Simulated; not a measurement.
## What biaxial strain −1.00 %, plane normal [001], relaxed out of plane does to BaS

The reference is BaS in the rock salt structure (space group Fm-3m, No. 225; a = 6.331 Å). Axes: x, y, z lie along the cube axes.

Modification: compressive biaxial strain of 1.00 % in the plane normal to [001], as in epitaxy on a mismatched substrate; the out-of-plane cell vector and the atoms relax.

Computed with PBEsol, no spin-orbit coupling. k-mesh 9×9×9 (Γ-centred); smearing 0.05 eV (Fermi–Dirac).

```json
[
 {"quantity": "space group", "base": "Fm-3m (No. 225)", "changed": "I4/mmm (No. 139)", "shift": "–"},
 {"quantity": "energy relative to the base (free energy F)", "base": "0 meV/atom", "changed": "+2.4 meV/atom", "shift": "+2.4 meV/atom"},
 {"quantity": "band gap", "base": "2.04 eV", "changed": "1.99 eV", "shift": "-0.05 eV"},
 {"quantity": "gap character", "base": "–", "changed": "indirect, Γ → X", "shift": "–"},
 {"quantity": "smallest direct gap", "base": "2.13 eV", "changed": "2.06 eV", "shift": "-0.07 eV"},
 {"quantity": "electron mass", "base": "1.3 mₑ along k, 0.32 mₑ across (at X)", "changed": "1.3 mₑ along k, 0.32 mₑ across (at X)", "shift": "–"},
 {"quantity": "valence-band top at Γ (three highest levels, from the VBM)", "base": "0.00, 0.00, 0.00 eV", "changed": "0.00, 0.00, -0.05 eV", "shift": "–"},
 {"quantity": "valley order (the lowest conduction-band minima on the path, energy above the VBM, named in the base's zone)", "base": "X along ⟨100⟩ 2.04 eV", "changed": "X along [100] 1.99 eV; X along [001] 2.00 eV", "shift": "–"},
 {"quantity": "out-of-plane strain", "base": "–", "changed": "+0.35 %", "shift": "–"},
 {"quantity": "ratio −ε⊥/ε∥", "base": "–", "changed": "0.35", "shift": "–"},
 {"quantity": "mean in-plane stress (compression positive)", "base": "–", "changed": "+1.2 GPa", "shift": "–"}
]
```

Effective masses come from finite differences of ±0.01 Å⁻¹. Along k means along the line from Γ to the band edge. No phonon test of stability was made. Labels are those of the standard path for the cell's own space group.
